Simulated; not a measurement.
Take V$_{2}$O$_{3}$ in the corundum structure (space group R-3c, No. 167; a = 4.973 Å, c = 14.009 Å (hexagonal axes); ferromagnetic) as the base. Axes: x lies along a and z along c of the hexagonal cell.

Structures relaxed with r2SCAN/PAW, no spin-orbit coupling.

Base:

Simulated powder pattern, Co Kα, λ = 1.79026 Å (kinematic, ideal powder, no thermal factors, no anomalous dispersion; the 10 strongest lines at most, above 2 %, up to 2θ = 90°):

```json
[
 {"2θ (°)": "28.24", "I/Imax (%)": "64", "hkl": "(012)"},
 {"2θ (°)": "38.47", "I/Imax (%)": "100", "hkl": "(104)"},
 {"2θ (°)": "42.20", "I/Imax (%)": "83", "hkl": "(110)"},
 {"2θ (°)": "48.14", "I/Imax (%)": "32", "hkl": "(113)"},
 {"2θ (°)": "58.41", "I/Imax (%)": "36", "hkl": "(024)"},
 {"2θ (°)": "63.46", "I/Imax (%)": "93", "hkl": "(116)"},
 {"2θ (°)": "68.74", "I/Imax (%)": "6.2", "hkl": "(122)"},
 {"2θ (°)": "74.65", "I/Imax (%)": "30", "hkl": "(214)"},
 {"2θ (°)": "77.14", "I/Imax (%)": "42", "hkl": "(300)"},
 {"2θ (°)": "84.43", "I/Imax (%)": "18", "hkl": "(1 0 10)"}
]
```

Now apply this change: biaxial strain +1.76 %, plane normal [001], relaxed out of plane (Cartesian); in-plane vectors clamped, the third vector and the atoms free.

### Question
Predict the new powder pattern.

### Answer

Simulated powder pattern, Co Kα, λ = 1.79026 Å (kinematic, ideal powder, no thermal factors, no anomalous dispersion; the 10 strongest lines at most, above 2 %, up to 2θ = 90°):

| 2θ (°) | d (Å) | I/Imax (%) | hkl |
|---|---|---|---|
| 28.03 | 3.697 | 58 | (012) |
| 38.63 | 2.706 | 100 | (104) |
| 41.43 | 2.530 | 83 | (110) |
| 47.66 | 2.216 | 32 | (113) |
| 57.93 | 1.848 | 38 | (024) |
| 63.57 | 1.699 | 83 | (116) |
| 67.53 | 1.611 | 5.4 | (122) |
| 73.70 | 1.493 | 32 | (214) |
| 75.57 | 1.461 | 43 | (300) |
| 85.97 | 1.313 | 17 | (1 0 10) |

The indices refer to the base's conventional cell; one index is shown for lines that coincide.

The magnetic state is the one reached from the starting moments; the real material's order can differ, and small cells can't hold many antiferromagnetic ones. Stability against distortions was not tested. No Hubbard U is applied, and correlation can decide whether such a compound is a metal.
